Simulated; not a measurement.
Given:

End structure of the (111) surface of rock-salt PbSe in its 1x1 cell (cut with top plane Se, bottom plane Se), relaxed from an ideal cut (the real face may reconstruct), outermost plane spacing 1.79 Å in the ideal cut (one of several cuts of this face), with 1 Se a cell over the bulk's ratio, from a spin-polarised start:

```
CELL_PARAMETERS angstrom
      4.39647     0.00000     0.00000
     -2.19824     3.80746     0.00000
      0.00000     0.00000    27.00000
ATOMIC_POSITIONS crystal
  Se 0.66667 0.33333 0.31452
  Pb 0.33333 0.66667 0.36609
  Se 0.00000 0.00000 0.43930
  Pb 0.66667 0.33333 0.50000
  Se 0.33333 0.66667 0.56070
  Pb 0.00000 0.00000 0.63391
  Se 0.66667 0.33333 0.68548
```

Model: 7-atom slab, Pb3Se4, 10.8 Å thick at the start, 7x7x1 mesh, Fermi-Dirac 0.025 eV, dipole correction, all atoms relaxed; start symmetry kept, larger cells not searched; spin-polarised from one start with parallel moments (other orders not tried), no spin-orbit, no U. The slab shows no gap over 0.04 eV on its mesh. The starting moment vanished.

Task: What is the computed ionisation potential (bulk valence edge below the top vacuum level) (PBE)?

Result: 6.07 eV
